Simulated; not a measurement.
Reference: puckered monolayer As (black-phosphorus type), PBE, rigid bands (plane waves, PAW, scalar-relativistic); axes and stresses refer to this cell.

```yaml
crystal:
  lattice:
    - [4.76996, 0.00000, 0.00000]
    - [0.00000, 3.67829, 0.00000]
    - [0.00000, 0.00000, 18.28068]
  atoms:
    - { symbol: As, position: [0.57188, 0.00000, 0.56549] }
    - { symbol: As, position: [0.92812, 0.50000, 0.56549] }
    - { symbol: As, position: [0.42812, 0.00000, 0.43451] }
    - { symbol: As, position: [0.07188, 0.50000, 0.43451] }
```

* **hole conductivity mass**: 0.180 mₑ
* **hole mass along y**: 0.40 mₑ
* **hole mass along x**: 0.116 mₑ

Problem. Change: biaxial strain -1 %. What happens to hole conductivity mass, hole mass along y, hole mass along x?

Solution. hole conductivity mass drops to 0.168 mₑ; hole mass along y drops to 0.37 mₑ; hole mass along x falls to 0.108 mₑ.

Problem. Change: biaxial strain -2 %. What happens to hole conductivity mass, hole mass along y, hole mass along x?

Solution. hole conductivity mass decreases to 0.159 mₑ; hole mass along y falls to 0.35 mₑ; hole mass along x falls to 0.103 mₑ.

Problem. Change: biaxial strain -3 %. What happens to hole conductivity mass, hole mass along y, hole mass along x?

Solution. hole conductivity mass decreases to 0.151 mₑ; hole mass along y shrinks to 0.33 mₑ; hole mass along x decreases to 0.099 mₑ.

Masses are for dilute carriers at 300 K, harmonic means over directions unless an axis is named. Spin-orbit coupling is left out. The structure type is held under load, also where the real crystal would transform.
